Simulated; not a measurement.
## Point defect Li interstitial in beta Ga2O3

All values below come from PBE, PAW (plane waves to 420 eV). Cell: 120 sites, 1×3×2 repeats of a cell of 20 atoms; final energies on a 2×2×2 shifted mesh. Site at the start: void with 3O nearest, no. 1. Charged cells carry a point-charge image correction with potential alignment at far atoms. Dielectric constants: PBE linear response of the host. Host gap at this level: 2.01 eV. Finite-size and sampling errors can reach tenths of an eV here. PBE underestimates the host's gap, which shifts levels and can delocalise carriers. Spin–orbit coupling is left out. Each state is the lowest found from its start.

Formation energies E_f are given with the Fermi level at the valence-band maximum. Chemical conditions: Ga-rich (Δμ(Li) = -1.24 eV, bounded by Li2O (Fm-3m); only phases computed here count, gases as isolated molecules at 0 K); O-rich (Δμ(Li) = -2.82 eV, bounded by Li2O2 (P6_3/mmc); only phases computed here count, gases as isolated molecules at 0 K). Reference phases: Li: bcc Li.

The name describes the start; the neighbours show where the atoms ended.

Charges with a result: +1, 0. Others weren't obtained, and one of them could lie lower, also by skipping a charge.

| charge | moment (μB) | point group | largest move off a lattice site (Å) | neighbours of the last Li atom of the defect at the end (Å) | image correction with alignment (eV) | E_f, Ga-rich (eV) | E_f, O-rich (eV) |
|---|---|---|---|---|---|---|---|
| +1 | not spin-polarised | Cs | 0.26 | O 1.76, O 1.86, O 1.86, O 2.27, Ga 2.34, Ga 2.41 | 0.19 | -1.48 | 0.10 |
| 0* | quenched | Cs | 0.26 | O 1.76, O 1.86, O 1.86, O 2.28, Ga 2.34, Ga 2.42 | – | – | – |

* At this level the carrier isn't localised at the defect: at charge 0 electrons occupy the conduction band. Such a state is shallow or no state of the defect, and this cell gives it no level.

Point groups are those of the whole cell at tolerances of 0.03 and 0.1 Å ("near" where only the looser one holds); none is given for unsettled states.

Starting moments that weren't kept: charge 0 began with 1 μB and ended with 0.0.

Flagged in the runs: a host whose relaxation on this sampling wasn't shown to rest, a strain field that reaches the edge of the cell.
